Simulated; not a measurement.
K under a change: biaxial strain −1.95 %, plane normal [001], relaxed out of plane

Take K in the bcc (W type) structure (space group Im-3m, No. 229; a = 5.288 Å; relaxed with 0.1 eV smearing) as the base. Axes: x, y, z lie along the cube axes.

One thing is altered: compressive biaxial strain of 1.95 % in the plane normal to [001], as in epitaxy on a mismatched substrate; the out-of-plane cell vector and the atoms relax.

Level of theory: PBE (PAW; 420 eV plane waves; no spin-orbit coupling). k-mesh 18×18×18 (Γ-centred); smearing 0.1 eV (Fermi–Dirac).

The volume per atom decreases by 0.26 Å³ (73.94 Å³ → 73.68 Å³) and the space group becomes I4/mmm (No. 139) (base: Im-3m (No. 229)). The energy stays essentially unchanged and the band gap remains zero. The out-of-plane strain is +3.66 % and the ratio −ε⊥/ε∥ amounts to 1.88. The mean in-plane stress (compression positive) is 0.0 GPa.

Stability against distortions was not tested.
